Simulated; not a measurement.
# What Pb → Tl does to PbTiO3

Base system: PbTiO$_{3}$ (space group P4mm, No. 99; a = 3.860 Å, c = 4.260 Å).

Now apply this change: every Pb is replaced by Tl, then cell and atoms are relaxed.

Method: PBEsol (plane waves to 420 eV, PAW, no spin-orbit coupling). k-mesh 12×12×11 (Γ-centred); smearing 0.05 eV (Fermi–Dirac), for the changed cell.

The volume per atom decreases by 0.48 Å³ (12.70 Å³ → 12.22 Å³) and the density grows by 0.236 g/cm³, from 7.93 g/cm³ to 8.16 g/cm³. The c/a ratio decreases by 0.031 to 1.073 and the band gap becomes zero (base: 1.70 eV).

Final structure:

```xyz
5
Lattice="3.8471 0.0000 0.0000 0.0000 3.8471 0.0000 0.0000 0.0000 4.1271" Properties=species:S:1:pos:R:3 pbc="T T T"
Ti     1.9236     1.9236     1.8943
Tl     0.0000     0.0000     4.0877
O      1.9236     1.9236     3.6861
O      1.9236     0.0000     1.5753
O      0.0000     1.9236     1.5753
```

Cost of the whole job for the changed cell (relaxation, final SCF and bands): around 4 core-minutes (rough).

With Pb present, leaving out spin-orbit coupling can change the band edges. Whether these cells are dynamically stable was not tested. As relaxed here, TiTlO3 is a hypothetical phase, not in the database extracts checked. No Hubbard U is applied, and correlation can decide whether such a compound is a metal. All final runs are without spin polarisation. An odd electron count without spin: TiTlO3.

The program is a code for electronic structure.
